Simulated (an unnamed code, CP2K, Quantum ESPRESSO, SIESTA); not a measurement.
SnO (P4/nmm, 4 atoms in the cell) computed with different codes at matched settings

Relaxation of cell and atoms.

```xyz
4
Lattice="3.7913 0.0000 0.0000 0.0000 3.7913 0.0000 0.0000 0.0000 4.8289" Properties=species:S:1:pos:R:3 pbc="T T T"
Sn     1.8956     0.0000     3.6796
Sn     0.0000     1.8956     1.1493
O      1.8956     1.8956     0.0000
O      0.0000     0.0000     0.0000
```

Shared settings, as the unnamed code writes them: kpoints.mp_grid.grid = 7 7 6; scf.occupations.method = fermi_dirac; scf.occupations.width = 0.02 eV. Potentials and cutoffs stand in the table.

```json
[
 {"code": "CP2K", "model": "PBE, GPW, DZVP-MOLOPT-SR-GTH basis, GTH-PBE potentials (GTH_POTENTIALS)", "final volume (Å³/atom)": "19.64", "gap on the mesh (eV)": "0.798", "cutoff": "grid 450 Ry"},
 {"code": "Quantum ESPRESSO", "model": "PBE, GBRV 1.5 ultrasoft (PBE) pseudopotentials", "final volume (Å³/atom)": "18.69", "gap on the mesh (eV)": "0.632", "cutoff": "40 Ry"},
 {"code": "SIESTA", "model": "GGA PBE, numerical atomic orbitals DZP, PseudoDojo PBE standard norm-conserving potentials (rewritten from UPF to PSML)", "final volume (Å³/atom)": "18.40", "gap on the mesh (eV)": "0.486", "cutoff": "grid 300 Ry"},
 {"code": "unnamed code", "model": "PBE, default PAW files", "final volume (Å³/atom)": "18.94", "gap on the mesh (eV)": "0.710", "cutoff": "default"}
]
```

Gaps are read on the mesh.

The spread over the programs that give each value: final volume within 1.24 Å³/atom; gap on the mesh within 0.312 eV.

CP2K and SIESTA use small atom-centred bases, whose incompleteness enters pressures, forces and empty levels differently from a plane-wave cutoff. The programs treat the finite-basis stress differently while the cell relaxes: the unnamed code adds an estimate of it.

The starting cell has typed, rounded lattice constants, without a prior relaxation at this level. Its lattice was rescaled by a random factor within 2.5 % of one.

Keys are those of the unnamed code.
